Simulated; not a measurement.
Substrate model: C(100) 2x1 dimer surface, 2 rows of 3 dimers, 6 layers, bottom layer H-capped and fixed, every top atom capped by H; cell 10.1 x 7.5 Å; H removed to leave two bare dimers; about 4 Å thick over the host's atoms, 24 atoms held. Level of theory: PBE-D3(BJ) (plane waves to 420 eV, PAW). k mesh 1 x 2 x 1. The slab states were run without spin polarisation. Slab thickness, cell and mesh are as stated and are not converged limits. All energies are electronic energies at 0 K, without vibrations. Each state was relaxed from one prepared geometry.

One GeH4 a cell is brought to C(100)-2x1:H with two bare dimers. Relaxed result near the molecule:

```csv
atom,x (Å),y (Å),z (Å)
H(15),10.696,0.628,7.376
H(31),10.694,3.143,7.377
H(47),10.699,-1.885,7.378
C(63),7.613,3.152,6.252
H(90),8.156,-1.886,7.394
Ge(a0),8.411,1.040,9.658
H(a1),8.812,2.224,8.770
H(a2),9.019,1.224,11.063
H(a3),8.960,-0.264,9.057
H(a4),6.885,0.955,9.761
```

Task: What is the adsorption energy against the free GeH4 and the slab before, and how much of it is dispersion?

Result: -0.24 eV (negative: bound); the D3 term gives -0.24 eV of it. Its closest contacts to the rest of the cell: H(a3)...H(90) 2.46 Å, H(a1)...H(31) 2.52 Å, H(a3)...H(15) 2.58 Å.
